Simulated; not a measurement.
Consider In-vacancy pair (In on one host Si site, one Si site vacant) in silicon, charge state -1. Computed with PBE, PAW (plane waves to 420 eV).

216-site cell at the relaxed PBE lattice, one k-point at (0.250, 0.250, 0.250), smearing 0.01 eV, spin-restricted, no finite-size correction. No zero-point or tunnelling terms. The charge state is imposed; whether it is stable for some Fermi level was not computed. Forms of the defect that were not tried may lie lower. The start lies 1.12 eV above the lowest site run (PBE). On the k-point mesh the defect's levels are only partly filled at one site or more.

The step: a nearby Si atom hops onto the vacant site (In-vacancy distance between ideal sites 3.87 → 5.96 Å); the atom moves 1.76 Å along (-0.27, -0.12, -0.12) of the unit cell; the moving atom starts with neighbours 2 Si at 2.38, Si at 2.53, Si at 2.65 Å and ends with 2 Si at 2.40, Si at 2.44, Si at 2.83 Å. On the band's own sampling the forward barrier is 0.60 eV. Harmonic modes of the moving Si atom alone, all others held, come from finite differences of 0.015 Å. The program found a first-order saddle point.

Problem. Which three frequencies does the atom have at the start and at the saddle point?

Solution. start 7.2, 8.5, 10.1 THz; saddle point 3.5i, 4.5 and 8.0 THz.

Problem. What attempt frequency and zero-point change of the barrier follow from these modes alone, and what classical rate at 300 K?

Solution. ν = (7.2 × 8.5 × 10.1) / (4.5 × 8.0) ≈ 17 THz. The zero-point energy changes the barrier by h/2 × (12.6 − 25.8) THz = -0.027 eV. The classical rate is ν exp(−0.60/0.0259), of the order of 1000 s⁻¹. One atom's modes give a rough prefactor, not that of the whole cell.
